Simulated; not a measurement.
The parent structure is BN in the zinc blende structure (space group F-43m, No. 216).

```
CELL_PARAMETERS angstrom
      0.00000     1.81234     1.81234
      1.81234     0.00000     1.81234
      1.81234     1.81234     0.00000
ATOMIC_POSITIONS crystal
  B  0.00000 0.00000 0.00000
  N  0.25000 0.25000 0.25000
```

Cartesian axes are those of the cell as printed.

The values are results of PBE (PAW, spin-orbit coupling left out), not measurements.

Before the change:

* **Electron mass**: 0.91 mₑ along k, 0.30 mₑ across (at X)
* **Shortest interatomic distance**: 1.570 Å
* **Band gap**: 4.46 eV

One thing is altered: compressive biaxial strain of 0.50 % in the plane normal to [001], as in epitaxy on a mismatched substrate; the out-of-plane cell vector and the atoms relax.

Task: Estimate the effect on the electron mass.

Result: The electron mass goes from 0.91 mₑ along k, 0.30 mₑ across (at X) to 0.90 mₑ along k, 0.30 mₑ across (at X).

Task: Predict the new shortest interatomic distance.

Result: The shortest interatomic distance drops by 0.0041 Å to 1.565 Å.

Task: Estimate the effect on the band gap.

Result: The band gap shrinks by 0.056 eV, from 4.46 eV to 4.41 eV.

Effective masses come from finite differences of ±0.01 Å⁻¹. Along k means along the line from Γ to the band edge. Whether these cells are dynamically stable was not tested.
